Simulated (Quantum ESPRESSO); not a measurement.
Sensitivity of a calculation on ZnCd3S4 (P-43m, 8 atoms in the cell) to its settings

```
CELL_PARAMETERS angstrom
      5.75955     0.00000     0.00000
      0.00000     5.75955     0.00000
      0.00000     0.00000     5.75955
ATOMIC_POSITIONS crystal
  Zn 0.00000 0.00000 0.00000
  Cd 0.00000 0.50000 0.50000
  Cd 0.50000 0.00000 0.50000
  Cd 0.50000 0.50000 0.00000
  S  0.76361 0.76361 0.23639
  S  0.76361 0.23639 0.76361
  S  0.23639 0.23639 0.23639
  S  0.23639 0.76361 0.76361
```

Base run A: LDA (PZ), GBRV 1.5 ultrasoft (LDA) pseudopotentials (Quantum ESPRESSO), self-consistent single point.

Its settings: ecutwfc = 50 Ry; ecutrho = 250 Ry; occupations = fixed; potentials = {Zn: zn_lda_v1.uspp.F.UPF, Cd: cd_lda_v1.uspp.F.UPF, S: s_lda_v1.4.uspp.F.UPF}; K_POINTS = automatic 3 3 3 0 0 0; nbnd = 44; conv_thr = 1e-10 Ry.

The starting cell comes from a database of computed structures (which also holds hypothetical and non-ambient phases and stackings), without a prior relaxation at this level. In the base run, with a pressure of about -4 GPa the cell is away from its equilibrium volume at this level.

ΔF is the free energy per atom less that of run A. A dash stands where there is no value to compare (another energy zero or no entropy term, no result, no spin, no clean gap, or a mesh too coarse for one). Total energies depend on the potentials, the functional and any Hubbard or dispersion term, so they are compared only between runs that share all of them.

Runs:
- B: nbnd: 44 → 72
- C: ecutwfc: 50 Ry → 65 Ry; ecutrho: 250 Ry → 520 Ry; pseudopotentials: {Zn: zn_lda_v1.uspp.F.UPF, Cd: cd_lda_v1.uspp.F.UPF, S: s_lda_v1.4.uspp.F.UPF} → {Zn: Zn_pbe_v1.uspp.F.UPF, Cd: Cd.pbe-dn-rrkjus_psl.0.3.1.UPF, S: s_pbe_v1.4.uspp.F.UPF}; input_dft: default → vdw-df-cx [vdW-DF-cx]
- D: ecutwfc: 50 Ry → 105 Ry; ecutrho: 250 Ry → default; nbnd: 44 → 56; pseudopotentials: {Zn: zn_lda_v1.uspp.F.UPF, Cd: cd_lda_v1.uspp.F.UPF, S: s_lda_v1.4.uspp.F.UPF} → {Zn: Zn.upf, Cd: Cd.upf, S: S.upf} [PseudoDojo norm-conserving, made for PBE]; input_dft: default → pz
- E: conv_thr: 1e-10 Ry → 7.3e-14 Ry
- F: K_POINTS: automatic 3 3 3 0 0 0 → automatic 5 5 5 1 1 1 (this shifted mesh leaves out Γ, which run A's mesh holds, so its larger gap on the mesh is a sampling effect and not a better converged gap)
- G: lattice scaled by 1.03; ecutwfc: 50 Ry → 30 Ry; ecutrho: 250 Ry → 150 Ry
- H: mixing_ndim: default → 2
- I: ecutwfc: 50 Ry → 65 Ry; ecutrho: 250 Ry → 520 Ry; pseudopotentials: {Zn: zn_lda_v1.uspp.F.UPF, Cd: cd_lda_v1.uspp.F.UPF, S: s_lda_v1.4.uspp.F.UPF} → {Zn: Zn_pbe_v1.uspp.F.UPF, Cd: Cd.pbe-dn-rrkjus_psl.0.3.1.UPF, S: s_pbe_v1.4.uspp.F.UPF}; input_dft: default → vdw-df2-b86r [rev-vdW-DF2]

```
run  ΔF (meV/atom)  pressure (GPa)  largest force (eV/Å)  gap on the mesh (eV)  k-points  valence electrons
---  -------------  --------------  --------------------  --------------------  --------  -----------------
A             0.00           -4.06                 0.046                 0.974         4                 80
B             0.00           -4.07                 0.046                 0.974         4                 80
C                –           -1.04                 0.023                 1.126         4                 80
D                –           -4.01                 0.026                 0.953         4                104
E             0.00           -4.06                 0.046                 0.974         4                 80
F             -2.3           -4.06                 0.045                 1.732        10                 80
G            201.7          -12.71                 0.085                 0.749         4                 80
H             0.00           -4.07                 0.046                 0.974         4                 80
I                –            0.18                 0.021                 1.090         4                 80
```

Run I against A: The pressure goes from -4.06 to 0.18 GPa, the largest force goes from 0.046 to 0.021 eV/Å and the gap on the mesh goes from 0.974 to 1.090 eV.

Run C against A: The pressure goes from -4.06 to -1.04 GPa, the largest force goes from 0.046 to 0.023 eV/Å and the gap on the mesh goes from 0.974 to 1.126 eV.

Run G against A: The free energy goes up by 202 meV/atom, the pressure goes from -4.06 to -12.71 GPa, the largest force goes from 0.046 to 0.085 eV/Å and the gap on the mesh goes from 0.974 to 0.749 eV. Both the lattice and the cutoff change here, so the shifts in energy and pressure mix the strain with the basis-set error of the low cutoff and can't be read as the effect of stretching alone.
